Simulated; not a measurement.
A self-consistent single point of BaAlSiH (P3m1, 4 atoms in the cell) with the unnamed code.

Computed with PBEsol, default PAW files made with PBE (plane waves; the unnamed code).

The change in words: lattice scaled by 0.98; kpoints.mp_grid.grid: 7 7 5 → 10 10 8. Reference geometry:
```yaml
crystal:
  lattice:
    - [4.31256, 0.00000, 0.00000]
    - [-2.15628, 3.73479, 0.00000]
    - [0.00000, 0.00000, 5.23624]
  atoms:
    - { symbol: Ba, position: [0.00000, 0.00000, 0.00999] }
    - { symbol: Al, position: [0.66667, 0.33333, 0.46525] }
    - { symbol: Si, position: [0.33333, 0.66667, 0.54231] }
    - { symbol: H, position: [0.66667, 0.33333, 0.13491] }
```

Reference input (self-consistent single point, DFT, PBEsol, plane waves, default PAW files made with PBE): basis.ecutwfc = 30.9 Ry; kpoints.mp_grid.grid = 7 7 5; hamiltonian.xc = pbesol; hamiltonian.pseudopotentials = {kind: paw} (the program's default PAW files); scf.occupations.method = fermi_dirac; scf.occupations.width = 0.0015 Ry. This run's input differs from it in these lines:

Unnamed-code input:
```diff
@@ -2,5 +2,5 @@
   lattice:
-    - [4.312559, 0.000000, 0.000000]
-    - [-2.156279, 3.734785, 0.000000]
-    - [0.000000, 0.000000, 5.236237]
+    - [4.226308, 0.000000, 0.000000]
+    - [-2.113153, 3.660089, 0.000000]
+    - [0.000000, 0.000000, 5.131512]
   atoms:
@@ -13,3 +13,3 @@
 kpoints:
-  mp_grid: { grid: [7, 7, 5] }
+  mp_grid: { grid: [10, 10, 8] }
 hamiltonian:
```

The program printed (abridged):

```
SCF iter   1: F=—  HF=-7026.197111 eV  |F-HF|=—  |Δ(HF+E_count)|=         —  Δρ=4.69e-3  dr2=2.18e-2  ethr=1.77e-3  ⟨swp⟩=7.9  Hψ=9487  notcnv=0
all-band conjugate gradients solve this SCF's bands
preconditioner: auto → Resta (q_TF=auto, 2.131 Å⁻¹)
SCF iter   2: F=—  HF=-7026.191289 eV  |F-HF|=—  |Δ(HF+E_count)|=   5.82e-3  Δρ=2.29e-3  dr2=5.17e-3  ethr=1.21e-4  ⟨swp⟩=2.3  Hψ=2462  notcnv=0
SCF iter   3: F=—  HF=-7026.190023 eV  |F-HF|=—  |Δ(HF+E_count)|=   1.27e-3  Δρ=2.91e-4  dr2=8.14e-5  ethr=2.87e-5  ⟨swp⟩=2.3  Hψ=2073  notcnv=0
SCF iter   4: F=—  HF=-7026.190024 eV  |F-HF|=—  |Δ(HF+E_count)|=   1.03e-6  Δρ=8.51e-5  dr2=1.09e-5  ethr=4.52e-7  ⟨swp⟩=2.4  Hψ=1840  notcnv=0
SCF iter   5: F=—  HF=-7026.190023 eV  |F-HF|=—  |Δ(HF+E_count)|=   9.02e-7  Δρ=1.75e-5  dr2=3.21e-7  ethr=6.05e-8  ⟨swp⟩=2.8  Hψ=1892  notcnv=0
SCF iter   6: F=-7026.190023 eV  HF=-7026.190023 eV  |F-HF|=3.08e-9  |Δ(HF+E_count)|=   9.76e-8  Δρ=3.75e-6  dr2=1.13e-8  ethr=5.56e-10  ⟨swp⟩=5.7  Hψ=6106  notcnv=0
SCF 1 converged in 6 iterations: F = -7026.190023 eV  dr2 = 1.13e-8
Free energy (F): -7026.190023 eV
Internal energy: -7026.190023 eV  (E = F + TS)
E sigma→0 (E₀):  -7026.190023 eV
Fermi energy:    7.775292 eV
--- Forces (eV/Å), atoms counted from 1 ---
  atom   1  Ba     0.00000000    -0.00000000    -0.16531891
  atom   2  Al     0.00000000     0.00000000     0.37067708
  atom   3  Si    -0.00000000    -0.00000000     0.11053960
  atom   4  H      0.00000000    -0.00000000    -0.31587816
--- Stress (GPa, compression-positive) ---
        2.703145      -0.000000       0.000000
       -0.000000       2.703145      -0.000000
       -0.000000      -0.000000       1.106714
  P = ⅓ Tr σ = 2.1710 GPa (21.710 kbar)
  The stress holds the Pulay correction. Without it, at fixed plane waves, as pw.x and ABINIT print it: P = 2.1310 GPa
```

The run converged in 6 iterations. Against the reference run the free energy rises by 1.6 meV/atom, the pressure goes from -1.41 to 2.17 GPa, the largest force goes from 0.200 to 0.371 eV/Å and the gap on the mesh goes from 0.885 to 0.845 eV. These differences mix the compression with the change of mesh. The gap's small fall can't be put down to compression alone, since the 10 10 8 mesh holds zone-boundary points that the 7 7 5 mesh misses.

The starting cell comes from a database of computed structures (which also holds hypothetical and non-ambient phases and stackings), without a prior relaxation at this level. Its lattice was rescaled by up to half a per cent. One atom was moved a little off its site on purpose. For this run, on top of that: lattice scaled by 0.98. The unnamed code's pressure includes its estimate of the finite-basis (Pulay) stress.
